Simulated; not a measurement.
Here is the system:

End structure of the (0001) surface of wurtzite AlN, Al-terminated, 2x2 with 3 OH on 4 top atoms (bottom of the slab: 3 H on 4 bottom sites):

```yaml
crystal:
  lattice:
    - [6.26051, 0.00000, 0.00000]
    - [-3.13025, 5.42176, 0.00000]
    - [0.00000, 0.00000, 30.50000]
  atoms:
    - { symbol: N, position: [0.33349, 0.16649, 0.30414] }
    - { symbol: N, position: [0.83299, 0.16650, 0.30413] }
    - { symbol: N, position: [0.33350, 0.66701, 0.30412] }
    - { symbol: N, position: [0.83332, 0.66666, 0.30403] }
    - { symbol: Al, position: [0.16666, 0.33336, 0.32386] }
    - { symbol: Al, position: [0.67371, 0.34738, 0.32289] }
    - { symbol: Al, position: [0.15260, 0.82628, 0.32290] }
    - { symbol: Al, position: [0.67368, 0.82631, 0.32290] }
    - { symbol: N, position: [0.16667, 0.33333, 0.38553] }
    - { symbol: N, position: [0.66667, 0.33333, 0.38553] }
    - { symbol: N, position: [0.16667, 0.83333, 0.38553] }
    - { symbol: N, position: [0.66667, 0.83333, 0.38553] }
    - { symbol: Al, position: [0.33333, 0.16667, 0.40502] }
    - { symbol: Al, position: [0.83333, 0.16667, 0.40502] }
    - { symbol: Al, position: [0.33333, 0.66667, 0.40502] }
    - { symbol: Al, position: [0.83333, 0.66667, 0.40502] }
    - { symbol: N, position: [0.33297, 0.16680, 0.46712] }
    - { symbol: N, position: [0.83389, 0.16636, 0.46733] }
    - { symbol: N, position: [0.33346, 0.66680, 0.46726] }
    - { symbol: N, position: [0.83293, 0.66673, 0.46730] }
    - { symbol: Al, position: [0.16747, 0.33386, 0.48765] }
    - { symbol: Al, position: [0.66640, 0.33312, 0.48744] }
    - { symbol: Al, position: [0.16625, 0.83349, 0.48759] }
    - { symbol: Al, position: [0.66646, 0.83288, 0.48793] }
    - { symbol: N, position: [0.16857, 0.33506, 0.54956] }
    - { symbol: N, position: [0.66645, 0.33237, 0.54943] }
    - { symbol: N, position: [0.16535, 0.83342, 0.54973] }
    - { symbol: N, position: [0.66616, 0.83250, 0.55068] }
    - { symbol: Al, position: [0.33363, 0.16711, 0.57086] }
    - { symbol: Al, position: [0.83673, 0.17045, 0.56958] }
    - { symbol: Al, position: [0.32929, 0.66626, 0.57031] }
    - { symbol: Al, position: [0.83346, 0.66277, 0.57031] }
    - { symbol: N, position: [0.33386, 0.16766, 0.63219] }
    - { symbol: N, position: [0.83947, 0.16906, 0.63156] }
    - { symbol: N, position: [0.33144, 0.67068, 0.63306] }
    - { symbol: N, position: [0.82885, 0.66052, 0.63309] }
    - { symbol: Al, position: [0.17153, 0.33473, 0.65482] }
    - { symbol: Al, position: [0.66194, 0.32393, 0.65497] }
    - { symbol: Al, position: [0.16366, 0.83835, 0.65519] }
    - { symbol: Al, position: [0.66744, 0.83534, 0.64358] }
    - { symbol: H, position: [0.33235, 0.16763, 0.27042] }
    - { symbol: H, position: [0.83529, 0.16763, 0.27041] }
    - { symbol: H, position: [0.33237, 0.66473, 0.27041] }
    - { symbol: O, position: [0.17652, 0.36562, 0.71118] }
    - { symbol: H, position: [0.19165, 0.24247, 0.72804] }
    - { symbol: O, position: [0.63543, 0.25679, 0.71061] }
    - { symbol: H, position: [0.79162, 0.31724, 0.72605] }
    - { symbol: O, position: [0.11195, 0.83790, 0.71089] }
    - { symbol: H, position: [0.25705, 0.91158, 0.72956] }
```

Model: 49-atom slab, 14.2 Å thick at the start with caps and adatoms, 4x4x1 mesh, Fermi-Dirac 0.025 eV, dipole correction, single point; no symmetry held, on the structure that PBE left; no spin, no spin-orbit, no U. It is one candidate, not shown to be the stable structure of the face.

### Question
Give the highest filled level below the top vacuum level at the level r2SCAN, at the PBE geometry.

### Answer
7.48 eV

### Question
Estimate the gap of the slab on its k-mesh that r2SCAN, at the PBE geometry returns for this input.

### Answer
2.47 eV
